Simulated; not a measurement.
Data:

```yaml
crystal:
  lattice:
    - [0.00000, 2.73933, 2.73933]
    - [2.73933, 0.00000, 2.73933]
    - [2.73933, 2.73933, 0.00000]
  atoms:
    - { symbol: Al, position: [0.00000, 0.00000, 0.00000] }
    - { symbol: P, position: [0.75000, 0.75000, 0.75000] }
```

Method: r2SCAN with spin-orbit coupling, rigid bands (plane waves, PAW). Cell: cell and atoms relaxed with r2SCAN.

Question: What conductivity effective mass do dilute holes have at 300 K?

Answer: 0.69 mₑ.

Question: Predict the electron conductivity mass (n e² τ/σ) at 300 K, by direction if it differs.

Answer: 0.34 mₑ.

Question: And the band gap?

Answer: 1.91 eV at this level; semilocal functionals usually fall short of the measured gap.

Rigid bands, one relaxation time for all states, no polarons.
